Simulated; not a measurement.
**CsPbBr3: response to strain**

Start from CsPbBr3 in the cubic perovskite structure (space group Pm-3m, No. 221).

Space group Pm-3m (No. 221); a = b = c = 6.0028 Å, α = β = γ = 90.00°

| atom | site | symmetry | x | y | z |
|---|---|---|---|---|---|
| Cs | 1a | m-3m | 0.0000 | 0.0000 | 0.0000 |
| Pb | 1b | m-3m | 0.5000 | 0.5000 | 0.5000 |
| Br | 3c | 4/mm.m | 0.0000 | 0.5000 | 0.5000 |

Strains are applied to the cell and any free atomic positions relax.

Level of theory: plane-wave PAW DFT at the PBE level (unnamed code 420 eV), scalar-relativistic without spin-orbit coupling.

Notes on the quantities. electron mass: degenerate bands, along [100].

```
case                       pressure  band gap                electron mass
------------------------  ---------  --------  ---------------------------
base                       0.00 GPa   1.78 eV  0.091, 0.84, 0.84 mₑ (at R)
isotropic strain +0.60 %          ?         ?                            ?
isotropic strain +1.20 %  -0.61 GPa   1.89 eV  0.096, 0.89, 0.89 mₑ (at R)
isotropic strain +1.80 %  -0.87 GPa   1.94 eV  0.099, 0.91, 0.91 mₑ (at R)
isotropic strain +2.40 %  -1.11 GPa   1.99 eV   0.10, 0.93, 0.93 mₑ (at R)
isotropic strain +3.00 %  -1.33 GPa   2.03 eV   0.10, 0.96, 0.96 mₑ (at R)
```

Complete the table.


- isotropic strain +0.60 %, pressure: -0.32 GPa
- isotropic strain +0.60 %, band gap: 1.84 eV
- isotropic strain +0.60 %, electron mass: 0.093, 0.86, 0.86 mₑ (at R)

Spin-orbit coupling, missing from the scalar runs, can matter with Pb. Masses are band curvatures over ±0.01 Å⁻¹ around the edge. Whether these cells are dynamically stable was not tested. Many cubic perovskites are stable only at high temperature; tilts and polar distortions were not tested. This is not the structure that CsPbBr3 has at room temperature and ambient pressure.
